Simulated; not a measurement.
Partial pair distribution functions of a relaxed model of amorphous Ge7Sb14Te28, broadened by 0.06 Å; density 6.01 g/cm³. Method: PBE, scalar-relativistic without spin-orbit coupling, PAW (unnamed code default set, large-core Te) (plane waves to 420 eV).

It comes from a melt-quench run on a machine-learned potential (CHGNet), relaxed afterwards by DFT. The hot cell started wider than the set density and was brought back towards it in steps. It is the lowest in DFT energy of 4 quenches. It is a model cell: composition and starting density were chosen by hand, and all elements were melted together. No dispersion term was used. A short ab initio anneal came between quench and relaxation. Its density started from a set value of 6.01 and ended at 6.01 g/cm³. Cooling (nominally 40 K/ps over its main leg) ran many orders faster than in experiment, which tends to leave more defects and strain. A cell of this size samples the disorder only roughly. The volume was held where the preparation left it and the shape relaxed, at a PBE pressure of 1.5 GPa. Stress components on the final sampling reach 1.5 GPa. On a 2×2×2 Γ-centred mesh force components of up to 0.37 eV/Å stay, since the relaxation ran on one k-point at (1/4, 1/4, 1/4).

```json
[
 {"r (Å)": "2.50", "g Sb-Te": "0.00", "g Ge-Te": "0.00", "g Sb-Sb": "0.00", "g Te-Te": "0.00"},
 {"r (Å)": "2.60", "g Sb-Te": "0.00", "g Ge-Te": "0.43", "g Sb-Sb": "0.00", "g Te-Te": "0.00"},
 {"r (Å)": "2.70", "g Sb-Te": "0.16", "g Ge-Te": "4.65", "g Sb-Sb": "0.00", "g Te-Te": "0.01"},
 {"r (Å)": "2.80", "g Sb-Te": "2.14", "g Ge-Te": "7.57", "g Sb-Sb": "0.09", "g Te-Te": "0.16"},
 {"r (Å)": "2.90", "g Sb-Te": "6.22", "g Ge-Te": "3.78", "g Sb-Sb": "0.87", "g Te-Te": "0.28"},
 {"r (Å)": "3.00", "g Sb-Te": "4.43", "g Ge-Te": "1.73", "g Sb-Sb": "0.53", "g Te-Te": "0.36"},
 {"r (Å)": "3.10", "g Sb-Te": "2.76", "g Ge-Te": "0.54", "g Sb-Sb": "0.02", "g Te-Te": "0.39"},
 {"r (Å)": "3.20", "g Sb-Te": "1.91", "g Ge-Te": "0.07", "g Sb-Sb": "0.00", "g Te-Te": "0.54"},
 {"r (Å)": "3.30", "g Sb-Te": "1.71", "g Ge-Te": "0.26", "g Sb-Sb": "0.11", "g Te-Te": "0.40"},
 {"r (Å)": "3.40", "g Sb-Te": "1.53", "g Ge-Te": "0.78", "g Sb-Sb": "0.71", "g Te-Te": "0.98"},
 {"r (Å)": "3.50", "g Sb-Te": "1.06", "g Ge-Te": "0.63", "g Sb-Sb": "0.38", "g Te-Te": "1.30"},
 {"r (Å)": "3.60", "g Sb-Te": "0.77", "g Ge-Te": "0.45", "g Sb-Sb": "1.01", "g Te-Te": "1.48"},
 {"r (Å)": "3.70", "g Sb-Te": "0.85", "g Ge-Te": "0.43", "g Sb-Sb": "1.47", "g Te-Te": "1.34"},
 {"r (Å)": "3.80", "g Sb-Te": "0.58", "g Ge-Te": "0.21", "g Sb-Sb": "0.33", "g Te-Te": "1.32"},
 {"r (Å)": "3.90", "g Sb-Te": "0.85", "g Ge-Te": "1.36", "g Sb-Sb": "0.31", "g Te-Te": "1.93"},
 {"r (Å)": "4.00", "g Sb-Te": "0.63", "g Ge-Te": "1.35", "g Sb-Sb": "1.13", "g Te-Te": "1.95"},
 {"r (Å)": "4.10", "g Sb-Te": "0.82", "g Ge-Te": "1.12", "g Sb-Sb": "1.46", "g Te-Te": "1.80"},
 {"r (Å)": "4.20", "g Sb-Te": "1.10", "g Ge-Te": "1.12", "g Sb-Sb": "0.97", "g Te-Te": "2.25"},
 {"r (Å)": "4.30", "g Sb-Te": "0.79", "g Ge-Te": "0.98", "g Sb-Sb": "0.67", "g Te-Te": "2.20"},
 {"r (Å)": "4.40", "g Sb-Te": "0.55", "g Ge-Te": "1.60", "g Sb-Sb": "0.65", "g Te-Te": "1.63"},
 {"r (Å)": "4.50", "g Sb-Te": "0.71", "g Ge-Te": "1.32", "g Sb-Sb": "2.15", "g Te-Te": "1.44"},
 {"r (Å)": "4.60", "g Sb-Te": "0.75", "g Ge-Te": "0.60", "g Sb-Sb": "1.48", "g Te-Te": "0.72"},
 {"r (Å)": "4.70", "g Sb-Te": "0.64", "g Ge-Te": "0.54", "g Sb-Sb": "1.49", "g Te-Te": "0.75"},
 {"r (Å)": "4.80", "g Sb-Te": "0.93", "g Ge-Te": "0.80", "g Sb-Sb": "1.32", "g Te-Te": "0.85"},
 {"r (Å)": "4.90", "g Sb-Te": "1.39", "g Ge-Te": "0.96", "g Sb-Sb": "1.06", "g Te-Te": "0.86"},
 {"r (Å)": "5.00", "g Sb-Te": "0.78", "g Ge-Te": "0.75", "g Sb-Sb": "0.71", "g Te-Te": "0.58"},
 {"r (Å)": "5.10", "g Sb-Te": "0.75", "g Ge-Te": "0.63", "g Sb-Sb": "0.74", "g Te-Te": "0.41"},
 {"r (Å)": "5.20", "g Sb-Te": "0.61", "g Ge-Te": "0.69", "g Sb-Sb": "0.73", "g Te-Te": "0.69"},
 {"r (Å)": "5.30", "g Sb-Te": "0.62", "g Ge-Te": "1.05", "g Sb-Sb": "0.63", "g Te-Te": "0.90"},
 {"r (Å)": "5.40", "g Sb-Te": "0.77", "g Ge-Te": "1.08", "g Sb-Sb": "1.23", "g Te-Te": "0.74"},
 {"r (Å)": "5.50", "g Sb-Te": "0.91", "g Ge-Te": "0.84", "g Sb-Sb": "1.73", "g Te-Te": "0.52"}
]
```

Within 3.42 Å each Sb has 4.21 Te neighbours on average.
